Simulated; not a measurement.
A 94-atom cell of O vacancy + O vacancy in monoclinic HfO2, charge +1, off equilibrium (a step of a relaxation). Calculation: PBE, PAW (plane waves to 420 eV). 2×2×2 shifted k-points, spin-polarised from a moment of 1 μB. The relaxation began from the geometry relaxed at the charge before, with small random moves.

```
94
Lattice="10.323 0.000 0.003 0.000 10.424 0.000 -1.800 0.000 10.552" Properties=species:S:1:pos:R:3 pbc="T T T"
Hf     1.243     0.199     1.078
Hf     0.737     2.330     3.689
Hf     3.476     2.809     1.546
Hf     3.054     5.087     4.079
O     -0.438     0.863     4.452
O      0.027     1.690     1.843
O      1.890     3.926     2.560
O      2.371     1.245     2.747
O      2.818     1.340     0.112
O      4.223     3.522     3.450
O      4.692     4.269     0.771
Hf     0.312     0.210     6.357
Hf    -0.149     2.385     9.035
Hf     2.475     2.684     6.894
Hf     2.145     5.002     9.430
O     -1.336     0.900     9.759
O     -0.867     1.700     7.117
O      0.531     3.880    10.437
O      0.942     3.902     7.752
O      1.442     1.286     8.044
O      1.853     1.390     5.396
O      3.409     3.624     8.532
Hf     1.220     5.439     1.094
Hf     0.767     7.614     3.729
Hf     3.481     8.042     1.529
Hf     3.041    10.183     4.166
O     -0.411     6.072     4.485
O      0.014     6.916     1.841
O      1.449     9.088     5.155
O      1.891     9.141     2.507
O      2.342     6.503     2.696
O      2.820     6.553     0.125
O      4.216     8.675     3.463
O      4.690     9.520     0.783
Hf     0.352     5.480     6.374
Hf    -0.112     7.607     9.017
Hf     2.588     8.029     6.816
Hf     2.137    10.195     9.457
O     -1.325     6.114     9.760
O     -0.863     6.945     7.119
O      0.538     9.089    10.426
O      1.003     9.156     7.787
O      1.441     6.495     8.057
O      1.925     6.507     5.362
O      3.347     8.721     8.702
O      3.766     9.557     6.094
Hf     6.388     0.229     1.101
Hf     5.942     2.393     3.748
Hf     8.625     2.815     1.530
Hf     8.227     4.964     4.171
O      4.746     0.882     4.465
O      5.176     1.716     1.851
O      6.596     3.897     5.180
O      7.069     3.930     2.523
O      7.520     1.256     2.747
O      7.970     1.345     0.122
O      9.426     3.492     3.438
O      9.845     4.302     0.804
Hf     5.499     0.226     6.362
Hf     5.056     2.420     9.001
Hf     7.754     2.820     6.819
Hf     7.297     5.000     9.479
O      3.824     0.947     9.734
O      4.287     1.829     7.046
O      5.698     3.871    10.426
O      6.159     3.986     7.792
O      6.601     1.290     8.033
O      7.084     1.350     5.389
O      8.475     3.502     8.716
O      8.987     4.287     6.101
Hf     6.384     5.428     1.120
Hf     5.939     7.591     3.752
Hf     8.629     8.038     1.548
Hf     8.152    10.201     4.166
O      4.751     6.029     4.631
O      5.144     6.862     1.913
O      6.581     9.089     5.165
O      7.011     9.139     2.536
O      7.521     6.468     2.791
O      7.968     6.551     0.135
O      9.360     8.696     3.451
O      9.825     9.522     0.803
Hf     5.703     5.533     6.465
Hf     5.035     7.596     9.033
Hf     7.761     8.096     6.842
Hf     7.272    10.208     9.468
O      3.811     6.148     9.811
O      4.276     6.812     7.117
O      5.681     9.086    10.442
O      6.149     9.175     7.798
O      6.669     6.518     8.059
O      7.120     6.579     5.421
O      8.509     8.742     8.716
O      8.928     9.550     6.064
```

### Question
Which atoms (counted from 1) feel the largest forces, and how much energy is released by the end of this relaxation?

### Answer

| atom | Fx | Fy | Fz | size (eV/Å) |
|---|---|---|---|---|
| Hf83 | -1.35 | -1.09 | -0.99 | 2.00 |
| Hf14 | 0.46 | 1.46 | -0.87 | 1.76 |
| Hf4 | -0.25 | -1.32 | 0.80 | 1.56 |
| Hf2 | 1.20 | 0.44 | 0.50 | 1.37 |
| Hf35 | 0.12 | -1.14 | 0.22 | 1.17 |
| O64 | 0.79 | -0.85 | -0.07 | 1.16 |
Relaxation lowers the energy by 0.60 eV.
